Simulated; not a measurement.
Consider AlSb in the zinc blende structure (space group F-43m, No. 216; a = 6.1570 Å).

One thing is altered: hydrostatic tension (pressure −2 GPa).

Levels (PAW): PBEsol (420 eV, spin-orbit coupling left out); r2SCAN (500 eV, scalar-relativistic without spin-orbit coupling); HSE06 (420 eV, no spin-orbit coupling).

At the geometry relaxed with PBEsol, these levels gave the following band gaps, in shuffled order: (a) 1.16 eV, (b) 1.84 eV, (c) 1.54 eV.

Question: Match each gap to its level.

Answer: (a) PBEsol; (b) HSE06; (c) r2SCAN.

Single points use the geometry relaxed with PBEsol. Spin-orbit coupling, missing from the scalar runs, can matter with Sb. Load acts through the strain it causes; cell and atoms are relaxed under it. No phonon test of stability was made.
